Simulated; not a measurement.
**Bare PbS wire along [100], square section, 18 atoms a period**

Levels: PBE (plane waves to 420 eV, PAW); PBE with spin-orbit coupling run with an electronic-structure code; r2SCAN (plane waves to 500 eV, PAW); HSE06 run with an electronic-structure code. Unmarked values and the geometry are of the first. Mesh 1×1×6. No spin polarisation. It repeats along c; a and b span vacuum. An idealised model, cut from the bulk lattice. It keeps the symmetry and period of its start, so it need not be a minimum against all distortions. Values not marked SOC lack spin–orbit coupling. On relaxing, bonds broke or formed, so the name tells the start alone. HSE06 ran on a 1×1×3 mesh and at PBE's edge points. Buckling under compression is shut out by symmetry and the short period.

- period along the axis (18 atoms) = 5.908 Å
- largest distance between nuclei across the axis = 8.07 Å
- PBE gap = 1.34 eV, direct at the zone edge
- electron mass along the axis (PBE) = 0.81 mₑ
- hole mass along the axis (PBE) = 0.21 mₑ
- valence and conduction edges under the vacuum level (PBE) = 4.65 and 3.31 eV
- PBE+SOC gap at this geometry = 0.51 eV
- r2SCAN gap at this geometry = 1.59 eV
- HSE06 gap at this geometry = 1.93 eV
- axial stiffness dF/dε = 115 nN

```xyz
18
Lattice="17.0000 0.0000 0.0000 0.0000 17.0000 0.0000 0.0000 0.0000 5.9082" Properties=species:S:1:pos:R:3 pbc="T T T"
Pb     5.6973     5.6973     0.0000
S      5.6463     5.6463     2.9541
S      5.5342     8.5000     0.0000
Pb     5.5292     8.5000     2.9541
Pb     5.6973    11.3027     0.0000
S      5.6463    11.3537     2.9541
S      8.5000     5.5342     0.0000
Pb     8.5000     5.5292     2.9541
Pb     8.5000     8.5000     0.0000
S      8.5000     8.5000     2.9541
S      8.5000    11.4658     0.0000
Pb     8.5000    11.4708     2.9541
Pb    11.3027     5.6973     0.0000
S     11.3537     5.6463     2.9541
S     11.4658     8.5000     0.0000
Pb    11.4708     8.5000     2.9541
Pb    11.3027    11.3027     0.0000
S     11.3537    11.3537     2.9541
```
